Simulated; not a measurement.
Base system: KTaO₃ in the cubic perovskite structure (space group Pm-3m, No. 221).

```
CELL_PARAMETERS angstrom
      3.99012     0.00000     0.00000
      0.00000     3.99012     0.00000
      0.00000     0.00000     3.99012
ATOMIC_POSITIONS crystal
  K  0.00000 0.00000 0.00000
  Ta 0.50000 0.50000 0.50000
  O  0.00000 0.50000 0.50000
  O  0.50000 0.50000 0.00000
  O  0.50000 0.00000 0.50000
```

Computed with r2SCAN (plane waves to 500 eV, PAW, no spin-orbit coupling).

Before the change:

The smallest direct gap is 3.27 eV and the band gap is 2.63 eV.

Now apply this change: every K is replaced by Na; the structure is relaxed again.

Tabulated Pauling electronegativity and covalent radius: K 0.82, 2.03 Å; Na 0.93, 1.66 Å.

### Question
Predict the new smallest direct gap.

### Answer
The smallest direct gap grows by 0.30 eV (3.27 eV → 3.57 eV).

### Question
What happens to the band gap?

### Answer
The band gap goes up by 0.18 eV (2.63 eV → 2.81 eV).

Spin-orbit coupling, missing from the scalar runs, can matter with Ta. Gaps are Kohn–Sham eigenvalue differences; semilocal functionals usually give less than the measured gap. Whether these cells are dynamically stable was not tested.

The program is an electronic-structure code.
